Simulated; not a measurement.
zinc blende AlAs, (110) cell, strained to GaAs +3.0% (held in plane at the lattice of GaAs strained by +3 %) (the substrate's cell is 0.1 % off cubic on its mesh, so the two in-plane strains differ): strain +3.34 and +3.24 % in plane, -1.59 % along the normal after relaxing.

```xyz
4
Lattice="4.1861 0.0000 0.0000 0.0000 5.9140 0.0000 0.0000 0.0000 3.9865" Properties=species:S:1:pos:R:3 pbc="T T T"
Al     0.0000     0.0163     0.0000
As     2.0930     1.4622     0.0000
Al     2.0930     2.9733     1.9932
As     0.0000     4.4192     1.9932
```

Values marked by level come from PBE (plane waves to 420 eV, PAW); PBE with spin-orbit coupling (plane waves to 420 eV, PAW); HSE06 (plane waves to 420 eV, PAW); HSE06 with spin-orbit coupling (plane waves to 420 eV, PAW). Geometries and values that name no level are of the first. Values not marked SOC have no spin–orbit coupling; PBE gaps are too small against experiment. Its k-point mesh 8×5×8, Fermi–Dirac width 0.01 eV. HSE06 ran on meshes of its own (5×4×5, 4×3×4); its edges and gaps are taken over the mesh and over extra points off it, mostly where PBE has its edges.

All levels ran on one geometry.

```tsv
level	mesh	gap (eV)	valence edge over the mean potential (eV)	conduction edge (eV)
PBE	8×5×8	1.12	1.00	2.13
HSE06	5×4×5	[?]	[?]	[?]
PBE+SOC	8×5×8	1.09	1.04	2.13
HSE06+SOC	4×3×4	[?]	[?]	[?]
```

### Question
Some entries are withheld; supply them.

### Answer

- HSE06, gap (eV): 1.93
- HSE06, valence edge over the mean potential (eV): 0.57
- HSE06, conduction edge (eV): 2.50
- HSE06+SOC, gap (eV): 1.90
- HSE06+SOC, valence edge over the mean potential (eV): 0.62
- HSE06+SOC, conduction edge (eV): 2.52
